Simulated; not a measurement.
Output of an unnamed-code run (abridged):

```
WARN the atoms were moved onto the symmetric positions of the space group found under crystal.symmetry.tolerance 1.0e-5 (fractional …
WARN basis.ecutwfc = 420 eV, the default
WARN dft: RAYON_NUM_THREADS=1 ignored (pool sized by the plan → 1); use --threads N
Pseudopotentials: kind: paw
Pseudopotential: Al, paw, valence charge 3
Pseudopotential: Fe, paw, valence charge 16
Crystal: 8 atoms, lattice volume = 225.947 Å³
Basis set: ecut = 420 eV, 4385 PW (Γ)
Bands: 56, of which v1, the nominal top of the filled ones, is band 38 counted from 1 (37 counted from 0)
Symmetry: 6 space group operations
Space group: P3m1 (ITA 156), of the structure as read, at distance tolerance 6.1e-5 Å
Magnetic group: BNS 156.49 (UNI 1279), of the structure as read, at distance tolerance 6.1e-5 Å
k-points: 7 of 36 (time reversal used)
PAW frozen core: Al, regenerated for the run's functional, and the local potential with it
PAW frozen core: Fe, regenerated for the run's functional, and the local potential with it
Initial density: superposition of atomic densities (neutral atoms: chi_scale 0, normalization atom)
Starting moments: Σ|m| = 16 μB on 4 of 8 sites
Initial wavefunctions: pseudopotential atomic-orbital guess
Eigensolver: davidson
Functional: x = slater, c = lda
SCF iter   1: F=—  HF=-19732.275893 eV  |F-HF|=—  |Δ(HF+E_count)|=         —  Δρ=1.21e-1 (↑1.21e-1 ↓9.49e-2)  dr2=2.43e1  dr2_m=2.33e1  M=7.471 μB ∫|m|=8.219 μB  β_m=0.30  ethr=3.10e-3  ⟨swp⟩=15.1  Hψ=4781  notcnv=0  defer=3
Mixer restart at iter 1: flushing history
all-band conjugate gradients solve this SCF's bands
preconditioner: auto → LDOS
spin=Collinear: LDOS preconditioning applied to the charge; magnetization (m = ρ↑ − ρ↓) channel mixes plain (no charge-response kernel on spin).
SCF iter   2: F=—  HF=-19728.737607 eV  |F-HF|=—  |Δ(HF+E_count)|=    3.54e0  Δρ=8.16e-2 (↑8.16e-2 ↓6.90e-2)  dr2=6.15e0  dr2_m=1.14e1  M=7.222 μB ∫|m|=8.015 μB  β_m=0.58  ethr=3.10e-3  ⟨swp⟩=2.9  Hψ=1306  notcnv=0  defer=108
   [... lines left out ...]
iter 32 met the thresholds in force, and the SCF goes on: an eigenvalue changes by 12.30 meV, over its tolerance of 1.00 meV (output.eigenvalues, Limitations)
SCF iter  32: F=-19728.859297 eV  HF=-19728.859297 eV  |F-HF|=2.01e-8  |Δ(HF+E_count)|=   1.26e-9  S|Δr|=    0.00e0  Δρ=2.10e-6 (↑3.46e-7 ↓2.10e-6)  dr2=2.12e-8  dr2_m=1.83e-9  M=6.578 μB ∫|m|=7.152 μB  β_m=1.00  ethr=1.14e-11  ⟨swp⟩=2.9  Hψ=1516  [...]
iter 33 met the thresholds in force, and the SCF goes on: an eigenvalue changes by 1.41 meV, over its tolerance of 1.00 meV (output.eigenvalues, Limitations)
SCF iter  33: F=-19728.859297 eV  HF=-19728.859297 eV  |F-HF|=8.80e-10  |Δ(HF+E_count)|=  3.67e-10  S|Δr|=    0.00e0  Δρ=5.43e-7 (↑8.62e-8 ↓5.43e-7)  dr2=1.09e-9  dr2_m=1.22e-10  M=6.578 μB ∫|m|=7.152 μB  β_m=1.00  ethr=1.14e-11  ⟨swp⟩=1.1  Hψ=1519  [...]
SCF iter  34: F=-19728.859297 eV  HF=-19728.859297 eV  |F-HF|=3.53e-10  |Δ(HF+E_count)|=  1.82e-11  S|Δr|=    0.00e0  Δρ=2.95e-7 (↑7.36e-8 ↓2.95e-7)  dr2=3.99e-10  dr2_m=3.96e-11  M=6.578 μB ∫|m|=7.152 μB  ethr=1.43e-12  ⟨swp⟩=1.1  Hψ=1545  notcnv=0
SCF 1 converged in 34 iterations: F = -19728.859297 eV  dr2 = 3.99e-10
Stability not checked (fill_not_monotonic)
SCF converged after 34 iterations
an eigenvalue changed by more than its tolerance at an iteration that met the thresholds in force, so the SCF went on 4 times, its first undamped step at …
Magnetization: 6.5782 μB (41.2891 up, 34.7109 down)
Absolute magnetization: 7.1529 μB (∫|ρ↑−ρ↓|, with the PAW one-centre terms)
Spin contamination: 0.1699 ħ² per cell (⟨S²⟩ above its minimum at these occupations)
Per-site moments (μB) at R_I (Å): [(-0.05578176847673302, 1.0165204499999996), (-0.043610110144543864, 1.0165204499999996), (-0.021246433535974375, 1.0165270499999992), (0.007625828800580849, 1.0165270499999997), (2.5450528583408834, [...]
Free energy (F): -19728.859297 eV
Harris-Foulkes:  -19728.859297 eV  (|F-HF|=3.53e-10)
Internal energy: -19728.858627 eV  (E = F + TS)
E sigma→0 (E₀):  -19728.859074 eV
Entropy (-TS):   -0.000671 eV (-0.084 meV/atom)
Fermi energy:    3.366401 eV
--- Per-component energies (eV) ---
  E_band       = -1794.702276
  E_kinetic    = 1425.533568
  E_local      = -44106.025997  (includes V_loc(G=0)·N_el)
  E_nonlocal   = 1228.198550
  E_hartree    = 20836.456966
  E_xc         = -587.959782
  E_vxc        = -683.605958  (∫ρ·V_xc dr)
  E_paw        = -7074.813595  (= ΣΔE_a)
  E_vpaw       = -1331.713085  (= ΣTr[D̂ρ^β])
  E_aug_tail   = -0.003732  (compensation charges beyond the density's cutoff)
  E_ewald      = 8547.926384
  E_core_change = 1.829011  (= ΣΔE_core)
  E_smearing   = -0.000671  (= −TS)
  E_closure    = 0.000000  (closes the sum)
  Σ components = -19728.859297   (vs F -19728.859297, Δ=0.00e0)
   [... lines left out ...]
--- Stress (GPa, compression-positive) ---
       -5.631819      -0.000000      -0.000000
       -0.000000      -5.631819       0.000000
       -0.000000       0.000000      -2.550030
  P = ⅓ Tr σ = -4.6046 GPa (-46.046 kbar)
  The stress holds the Pulay correction. Without it, at fixed plane waves, as pw.x and ABINIT print it: P = -4.6305 GPa
--- Band table (eV; the first three rows and the last of 14) ---
  k-point 0 ↑: bands = ["-84.1080", "-83.2796", "-82.9500", "-82.5907", "-50.6646", "-50.5196", "-50.5196", "-49.7861", "-49.7244", "-49.7244", "-49.4482", "-49.4194", "-49.4194", "-49.0894", "-49.0894", "-49.0512", "-6.5055", "-4.6369", "-2.2270", [...]
  k-point 1 ↑: bands = ["-84.1080", "-83.2796", "-82.9500", "-82.5907", "-50.6647", "-50.5198", "-50.5196", "-49.7860", "-49.7247", "-49.7245", "-49.4482", "-49.4198", "-49.4196", "-49.0895", "-49.0893", "-49.0511", "-6.1662", "-4.3206", "-2.0048", [...]
  k-point 2 ↑: bands = ["-84.1080", "-83.2796", "-82.9499", "-82.5907", "-50.6647", "-50.5203", "-50.5198", "-49.7860", "-49.7252", "-49.7246", "-49.4484", "-49.4205", "-49.4198", "-49.0897", "-49.0893", "-49.0507", "-5.1802", "-3.4205", "-1.9940", [...]
  k-point 6 ↓: bands = ["-81.7376", "-81.6077", "-81.3648", "-81.3421", "-48.2694", "-48.2690", "-48.2269", "-48.1337", "-48.1325", "-48.1039", "-47.9041", "-47.9040", "-47.8971", "-47.8682", "-47.8681", "-47.8507", "-2.9200", "-2.6965", "-2.6669", [...]
```

The structure:

```xyz
8
Lattice="4.0700 0.0000 0.0000 2.0350 3.5248 0.0000 0.0000 0.0000 15.7500" Properties=species:S:1:pos:R:3 pbc="T T T"
Al     3.8393     3.0705     5.8214
Al     1.8043     1.8956     7.4643
Al     3.8393     0.7207     9.1072
Al     3.8393     3.0705    10.7500
Fe     1.8043     1.8956     5.0000
Fe     3.8393     0.7207     6.6429
Fe     3.8393     3.0705     8.2857
Fe     1.8043     1.8956     9.9286
```
Moments meant for the start (each program seeds them in its own way; μB, in the order of the atoms Al Al Al Al Fe Fe Fe Fe): 0.0 0.0 0.0 0.0 4.0 4.0 4.0 4.0.

Problem. Write an input that gives this output.

Solution. Other spellings and defaults could give the same log, and not every line can be read from it. The input that was run (DFT, LDA (PW92), plane waves, PAW files made with PBE):

Unnamed-code input:
```yaml
crystal:
  lattice:
    - [4.070034, 0.000000, 0.000000]
    - [2.035017, 3.524753, 0.000000]
    - [0.000000, 0.000000, 15.750000]
  atoms:
    - { symbol: Al, position_ang: [3.839332, 3.070490, 5.821405] }
    - { symbol: Al, position_ang: [1.804317, 1.895573, 7.464303] }
    - { symbol: Al, position_ang: [3.839334, 0.720653, 9.107201] }
    - { symbol: Al, position_ang: [3.839332, 3.070490, 10.750005] }
    - { symbol: Fe, position_ang: [1.804317, 1.895573, 4.999995], spin: 4.0 }
    - { symbol: Fe, position_ang: [3.839334, 0.720653, 6.642893], spin: 4.0 }
    - { symbol: Fe, position_ang: [3.839332, 3.070490, 8.285697], spin: 4.0 }
    - { symbol: Fe, position_ang: [1.804317, 1.895573, 9.928595], spin: 4.0 }
kpoints:
  mp_grid: { grid: [6, 6, 1] }
hamiltonian:
  xc: lda
  pseudopotentials: { paw: { folder: ./paw }, kind: paw }
magnetization:
  spin_polarized: true
scf:
  occupations: { method: cold, width: 0.05 }
output:
  forces: true
  eigenvalues: true
  stress: true
```

The starting cell comes from a database of computed structures (which also holds hypothetical and non-ambient phases and stackings), without a prior relaxation at this level. The slab is cut from that crystal, and its faces are unrelaxed. Its lattice was rescaled in the plane by a random factor within 2.5 % of one. The magnetic order is the one reached from the typed start; others were not searched systematically. The two faces of this cut differ, and no dipole correction was used. Forces in this geometry exceed 1 eV/Å.

The unnamed code is a quantum-chemistry and plane-wave program.
